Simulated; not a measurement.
Input for (AlN)7/(GaN)7 zinc blende (110) superlattice on GaN (AlN and GaN held in this type, which need not be the stable form):

Input:
```yaml
crystal:
  lattice:
    - [3.216332748, 0.0, 0.0]
    - [0.0, 4.548529008, 0.0]
    - [0.0, 0.0, 21.883432905]
  atoms:
    - { symbol: Al, position: [0.0, 0.0, 0.0] }
    - { symbol: N, position: [0.5, 0.25, 0.0] }
    - { symbol: Al, position: [0.5, 0.5, 0.0693693] }
    - { symbol: N, position: [0.0, 0.75, 0.0693693] }
    - { symbol: Al, position: [0.0, 0.0, 0.1387386] }
    - { symbol: N, position: [0.5, 0.25, 0.1387386] }
    - { symbol: Al, position: [0.5, 0.5, 0.2081079] }
    - { symbol: N, position: [0.0, 0.75, 0.2081079] }
    - { symbol: Al, position: [0.0, 0.0, 0.2774772] }
    - { symbol: N, position: [0.5, 0.25, 0.2774772] }
    - { symbol: Al, position: [0.5, 0.5, 0.3468465] }
    - { symbol: N, position: [0.0, 0.75, 0.3468465] }
    - { symbol: Al, position: [0.0, 0.0, 0.4162158] }
    - { symbol: N, position: [0.5, 0.25, 0.4162158] }
    - { symbol: Ga, position: [0.5, 0.5, 0.4876444] }
    - { symbol: N, position: [0.0, 0.75, 0.4876444] }
    - { symbol: Ga, position: [0.0, 0.0, 0.5611322] }
    - { symbol: N, position: [0.5, 0.25, 0.5611322] }
    - { symbol: Ga, position: [0.5, 0.5, 0.63462] }
    - { symbol: N, position: [0.0, 0.75, 0.63462] }
    - { symbol: Ga, position: [0.0, 0.0, 0.7081079] }
    - { symbol: N, position: [0.5, 0.25, 0.7081079] }
    - { symbol: Ga, position: [0.5, 0.5, 0.7815957] }
    - { symbol: N, position: [0.0, 0.75, 0.7815957] }
    - { symbol: Ga, position: [0.0, 0.0, 0.8550836] }
    - { symbol: N, position: [0.5, 0.25, 0.8550836] }
    - { symbol: Ga, position: [0.5, 0.5, 0.9285714] }
    - { symbol: N, position: [0.0, 0.75, 0.9285714] }
basis:
  ecutwfc: 420
  ecutrho_ratio: 4
  xc_grid: 2
kpoints:
  mp_grid: { grid: [7, 5, 1] }
hamiltonian:
  xc: pbe
  dispersion: none
  pseudopotentials: { kind: paw }
scf:
  n_extra_bands: 16
  occupations: { method: fermi_dirac, width: 0.01 }
output:
  forces: true
  stress: true
  eigenstates:
    kpoints:
      - [0, 0, 0]
      - [0, 0, 0.5]
      - [0.5, 0.5, 0]
      - [0.5, 0, 0]
      - [0, 0.5, 0]
    e_range: [-4.0, 6.0]
    localisation: true
relax:
  f_tol: 0.02
  max_steps: 60
  cell: { fix: [a, b, angles], stress_tol: 0.08 }
```

The numbers are results of PBE (plane waves to 420 eV, PAW), not measurements. Scalar-relativistic, without spin–orbit coupling. Its k-point mesh 7×5×1, Fermi–Dirac width 0.01 eV.

Q: What does the end of the output print (band table and long remarks left out, numbers rounded to eight decimals)?

A: 
```
SCF converged after 6 iterations
Free energy (F): -35644.436225 eV
Harris-Foulkes:  -35644.436225 eV  (|F-HF|=1.46e-11)
Internal energy: -35644.436225 eV  (E = F + TS)
E sigma→0 (E₀):  -35644.436225 eV
Fermi energy:    9.077161 eV
--- Per-component energies (eV) ---
  E_band       = -89.493592
  E_kinetic    = 2815.985123
  E_local      = -40402.211997  (includes V_loc(G=0)·N_el)
  E_nonlocal   = 3704.043767
  E_hartree    = 19348.535694
  E_xc         = -1605.004775
  E_vxc        = -1682.319880  (∫ρ·V_xc dr)
  E_paw        = -19005.510140  (= ΣΔE_a)
  E_vpaw       = -3222.063553  (= ΣTr[D̂ρ^β])
  E_aug_tail   = 0.000966  (compensation charges beyond the density's cutoff)
  E_ewald      = -500.274862
  E_smearing   = 0.000000  (= −TS)
  E_closure    = 0.000000  (closes the sum)
  Σ components = -35644.436225   (vs F -35644.436225, Δ=0.00e0)
--- Forces (eV/Å), atoms counted from 1 ---
  atom   1  Al     0.00000000     0.00736376     0.00659618
  atom   2  N     0.00000000    -0.00419614     0.00645788
  atom   3  Al     0.00000000    -0.00373636     0.00042964
  atom   4  N     0.00000000     0.00841416    -0.00837221
  atom   5  Al     0.00000000     0.00141636     0.00316594
  atom   6  N      0.00000000     0.00024283    -0.00278187
  atom   7  Al     0.00000000     0.00194816     0.00000000
  atom   8  N      0.00000000    -0.00134233     0.00000000
  atom   9  Al     0.00000000     0.00141636    -0.00316594
  atom  10  N      0.00000000     0.00024283     0.00278187
  atom  11  Al     0.00000000    -0.00373636    -0.00042964
  atom  12  N     0.00000000     0.00841416     0.00837221
  atom  13  Al     0.00000000     0.00736376    -0.00659618
  atom  14  N     0.00000000    -0.00419614    -0.00645788
  atom  15  Ga     0.00000000     0.00628840     0.00991226
  atom  16  N      0.00000000    -0.01036653    -0.01384581
  atom  17  Ga     0.00000000     0.00446848     0.00540657
  atom  18  N      0.00000000    -0.01142330    -0.00060552
  atom  19  Ga     0.00000000     0.00069013     0.00222473
  atom  20  N      0.00000000     0.00134560     0.00502309
  atom  21  Ga     0.00000000    -0.00311100     0.00000000
  atom  22  N      0.00000000     0.00148752     0.00000000
  atom  23  Ga     0.00000000     0.00069013    -0.00222473
  atom  24  N      0.00000000     0.00134560    -0.00502309
  atom  25  Ga     0.00000000     0.00446848    -0.00540657
  atom  26  N      0.00000000    -0.01142330     0.00060552
  atom  27  Ga     0.00000000     0.00628840    -0.00991226
  atom  28  N      0.00000000    -0.01036653     0.01384581
  max |Σ_I F_I| component: 2.84e-6 eV/Å
--- Stress (GPa, compression-positive) ---
       -7.571528       0.000000       0.000000
        0.000000      -5.512886       0.000000
        0.000000       0.000000       0.066951
  P = ⅓ Tr σ = -4.3392 GPa (-43.392 kbar)
--- Relaxed structure (4 steps of the walk, 4 accepted, 1 SCFs on fresh bases) ---
  F+E_penalty+E_count = -35644.43622479 eV   max|allowed force component| = 1.385e-2 eV/Å   (the final SCF, on the basis selected at the relaxed cell)
  cell:  # Å, volume = 321.8479 Å³
    - [3.21633275, 0.0, 0.0]
    - [0.0, 4.54852901, 0.0]
    - [0.0, 0.0, 21.99979736]
  atoms:
    - { symbol: Al, position: [0.0, 0.00029185, -0.00119611] }
    - { symbol: N, position: [0.5, 0.23974028, -0.00026626] }
    - { symbol: Al, position: [0.5, 0.49868555, 0.06855839] }
    - { symbol: N, position: [0.0, 0.74301882, 0.06830215] }
    - { symbol: Al, position: [0.0, -0.00209246, 0.13824258] }
    - { symbol: N, position: [0.5, 0.24325318, 0.13831717] }
    - { symbol: Al, position: [0.5, 0.49771167, 0.20810789] }
    - { symbol: N, position: [0.0, 0.74325603, 0.20810789] }
    - { symbol: Al, position: [0.0, -0.00209246, 0.27797321] }
    - { symbol: N, position: [0.5, 0.24325318, 0.27789862] }
    - { symbol: Al, position: [0.5, 0.49868555, 0.34765740] }
    - { symbol: N, position: [0.0, 0.74301882, 0.34791364] }
    - { symbol: Al, position: [0.0, 0.00029185, 0.41741190] }
    - { symbol: N, position: [0.5, 0.23974028, 0.41648204] }
    - { symbol: Ga, position: [0.5, 0.50232609, 0.48874082] }
    - { symbol: N, position: [0.0, 0.75721191, 0.48800248] }
    - { symbol: Ga, position: [0.0, 0.00362605, 0.56180427] }
    - { symbol: N, position: [0.5, 0.25470198, 0.56207011] }
    - { symbol: Ga, position: [0.5, 0.50452484, 0.63504366] }
    - { symbol: N, position: [0.0, 0.75459729, 0.63498580] }
    - { symbol: Ga, position: [0.0, 0.00468283, 0.70810789] }
    - { symbol: N, position: [0.5, 0.25457872, 0.70810789] }
    - { symbol: Ga, position: [0.5, 0.50452484, 0.78117213] }
    - { symbol: N, position: [0.0, 0.75459729, 0.78122999] }
    - { symbol: Ga, position: [0.0, 0.00362605, 0.85441151] }
    - { symbol: N, position: [0.5, 0.25470198, 0.85414568] }
    - { symbol: Ga, position: [0.5, 0.50232609, 0.92747496] }
    - { symbol: N, position: [0.0, 0.75721191, 0.92821330] }
```

Cost: around 5 core-minutes (rough).
